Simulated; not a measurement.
A geometry from early in the relaxation of the (100) surface of rock-salt TiC, Cr on all Ti sites of the top plane (bottom of the slab: a bare face, its two planes held).

Host crystal: rock-salt TiC, a metal or without a clear band gap (PBE).

```yaml
crystal:
  lattice:
    - [3.06391, 0.00000, 0.00000]
    - [0.00000, 3.06391, 0.00000]
    - [0.00000, 0.00000, 27.00000]
  atoms:
    - { symbol: C, position: [0.00000, 0.00000, 0.30173] }
    - { symbol: Ti, position: [0.50000, 0.50000, 0.30173] }
    - { symbol: C, position: [0.50000, 0.50000, 0.38197] }
    - { symbol: Ti, position: [0.00000, 0.00000, 0.38197] }
    - { symbol: C, position: [0.00000, 0.00000, 0.46185] }
    - { symbol: Ti, position: [0.50000, 0.50000, 0.46219] }
    - { symbol: C, position: [0.50000, 0.50000, 0.54245] }
    - { symbol: Ti, position: [0.00000, 0.00000, 0.54198] }
    - { symbol: C, position: [0.00000, 0.00000, 0.62180] }
    - { symbol: Ti, position: [0.50000, 0.50000, 0.62272] }
    - { symbol: C, position: [0.50000, 0.50000, 0.70085] }
    - { symbol: Cr, position: [0.00000, 0.00000, 0.69486] }
```

Model: 12-atom slab, 10.7 Å thick at the start, 12x12x1 mesh, Fermi-Dirac 0.1 eV, dipole correction, one frame; symmetry of the start imposed; spin-polarised, no spin-orbit, no U.

Task: Which of the free atoms feel forces over three tenths of the largest in PBE, and what are they? Held atoms (counted from 1): 1, 2, 3, 4.

Result: 

| atom | Fx (eV/Å) | Fy | Fz |
|---|---|---|---|
| Ti10 | 0.00 | 0.00 | -1.04 |
| C9 | 0.00 | 0.00 | 1.00 |
| Cr12 | 0.00 | 0.00 | -0.33 |
